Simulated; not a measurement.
This concerns the surface energy of the Ir(100) slab, the mean of its two faces. Reaction: 8 Ir (fcc) → cell A.

Cell A: a slab of Ir (fcc, Fm-3m) cut along (100), 8 atoms, oblique cell of 2.74 × 3.87 Å (7.5 Å²), symmetry P4/nmm within 0.02 Å, 13.4 Å thick under 16 Å of vacuum, in-plane vectors held at the crystal's; planes from bottom to top: Ir × 8; all atoms within 0.5 Å of the crystal's sites, in a cell too small to show a reconstruction; spin state with PBE: run without spin, k-point mesh 24×17×1.
```xyz
8
Lattice="2.7377 0.0000 0.0000 -2.7377 2.7377 0.0000 0.0000 0.0000 29.5511" Properties=species:S:1:pos:R:3 pbc="T T T"
Ir     0.0000     0.0000     9.9177
Ir    -1.3689     1.3689     8.0885
Ir     0.0000     0.0000    13.8111
Ir    -1.3689     1.3689    11.8728
Ir     0.0000     0.0000    17.6783
Ir    -1.3689     1.3689    15.7401
Ir     0.0000     0.0000    21.4626
Ir    -1.3689     1.3689    19.6334
```

Reference: Ir (fcc, Fm-3m), 1 atom in the cell, the relaxed perfect crystal repeated, atoms not moved again; spin state with PBE: run without spin, k-point mesh 24×17×24 on the run's own vectors.

All numbers come from an electronic-structure code, plane waves with PAW, the program's default PAW set, cutoff 420 eV, 500 eV for r2SCAN. The structures are at rest with PBE, within the held lattices; other levels are single points on them. Neutral cells; Fermi-Dirac smearing of at most 0.10 eV in the solids, energies taken to zero width. The lattices are those relaxed with PBE, so at other levels the solids can be strained, which adds to the spread. A dispersion term (D3(BJ), or D4 for r2SCAN) was computed beside these levels and is taken off wherever the name lacks it. Static lattices, no vibrational contributions. No structure search was made; lower ones may exist. Spin-orbit coupling is left out. No correction for cell size.

**Question.** Predict the value from PBE.

**Answer.** 2.89 J/m², for 8 Ir (fcc) → cell A.

**Question.** List the value at the remaining levels and say how far they part.

**Answer.** 
| Level | value (J/m²) | less PBE |
|---|---|---|
| r2SCAN | 3.17 | 0.28 |

The levels shown span 0.28 J/m², from PBE (2.89) to r2SCAN (3.17).
